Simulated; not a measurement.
Parameter sweep on Nb₃V₃Ir₂ (R32, 8 atoms in the cell)

Space group R32, hexagonal axes (No. 155); a = b = 7.062 Å, c = 8.675 Å, α = β = 90.00°, γ = 120.00°

```csv
atom,site,symmetry,x,y,z
Nb,9d,.2,0.2530,0.2530,0.0000
V,9e,.2,0.7528,0.7528,0.5000
Ir,6c,3.,0.0000,0.0000,0.2536
```
(The calculation used a cell of 8 atoms; values per cell refer to that cell.)

Base run A: PBEsol, default PAW files made with PBE run with an electronic-structure code, self-consistent single point.

Its settings: basis.ecutwfc = 30.9 Ry; kpoints.mp_grid.grid = 6 6 6; kpoints.mp_grid.shift = 0.5 0.5 0.5; hamiltonian.xc = pbesol; hamiltonian.pseudopotentials = {kind: paw} (the program's default PAW files); scf.occupations.method = cold; scf.occupations.width = 0.01 Ry.

The starting cell comes from a database of computed structures (which also holds hypothetical and non-ambient phases and stackings), without a prior relaxation at this level. Spin polarisation is off. In the base run, with a pressure of about -9 GPa the cell is away from its equilibrium volume at this level. The program's pressure includes its estimate of the finite-basis (Pulay) stress.

ΔF is the free energy per atom less that of run A. 

| run | change | ΔF (meV/atom) | pressure (GPa) | largest force (eV/Å) | iterations |
|---|---|---|---|---|---|
| A | base | 0.00 | -8.65 | 0.086 | 7 |
| B | scf.algorithm: default → direct_min | 0.00 | -8.65 | 0.086 | 10 |
| C | scf.eigensolver.kind: default (the program chose band_cg) → davidson | 0.00 | -8.65 | 0.086 | 8 |
| D | basis.precision: default → f64 | 0.00 | -8.65 | 0.086 | 7 |
| E | scf.self_checks: default → high | 0.00 | -8.65 | 0.086 | 7 |

Runs B, C, D, E ended on the same solution as A (within 1 meV/atom). The fewest iterations to that state were 7 (A, D, E); the most were 10.

Keys are those of the program.
